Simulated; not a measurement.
Band offsets of GaN less AlN at a (001) junction, both in the zinc blende type (AlN and GaN held in this type, which need not be the stable form) on the lattice of AlN, plain interfaces, from a 6/6 superlattice relaxed at PBE. Every level ran on that geometry; hybrids on coarser meshes.

Values marked by level come from PBE (plane waves to 420 eV, PAW); r2SCAN (plane waves to 500 eV, PAW); HSE06 (plane waves to 420 eV, PAW). Geometries and values that name no level are of the first. Spin–orbit coupling is left out; PBE gaps are too small against experiment. Its k-point mesh 8×8×1, Fermi–Dirac width 0.01 eV. HSE06 ran on meshes of its own (6×6×5, 6×6×4); its edges and gaps are taken over the mesh and over extra points off it, mostly where PBE has its edges.

```
level                     valence offset (eV)  conduction offset (eV)  alignment
------------------------  -------------------  ----------------------  ---------
PBE                                     +0.88                   -0.80     type I
r2SCAN                                  +0.94                   -0.94     type I
HSE06 edges, PBE line-up                    ?                       ?          ?
```

**Question.** Some entries are withheld; supply them.

**Answer.** 
- HSE06 edges, PBE line-up, valence offset (eV): +0.98
- HSE06 edges, PBE line-up, conduction offset (eV): -0.67
- HSE06 edges, PBE line-up, alignment: type I

Against the last row, PBE's valence offset differs by -0.10 eV and its conduction offset by -0.13 eV (PBE less that row).
